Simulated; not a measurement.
Consider AgBr in the rock salt structure (space group Fm-3m, No. 225; a = 5.785 Å).

The values are results of r2SCAN, PAW, 500 eV (no spin-orbit coupling), not measurements.

For the base:

| Property | Value |
|---|---|
| Pressure | 0.00 GPa |
| Smallest direct gap | 3.20 eV |
| Valley order | Γ 1.29 eV; X along ⟨100⟩ 2.24 eV |

Modification: the cell is scaled by 0.9964 in all directions, atoms relaxed at fixed cell.

Problem. Predict the new pressure, smallest direct gap, energy relative to the base and valley order.

Solution. The pressure goes from zero to 0.50 GPa; the smallest direct gap increases by 0.04 eV to 3.24 eV; the energy increases by 0.4 meV/atom; the valley order (the lowest conduction-band minima on the path, energy above the VBM, named in the base's zone) goes from Γ 1.29 eV; X along ⟨100⟩ 2.24 eV to Γ 1.29 eV; X along ⟨100⟩ 2.21 eV.

The cells carry an imposed strain or load. No phonon test of stability was made.
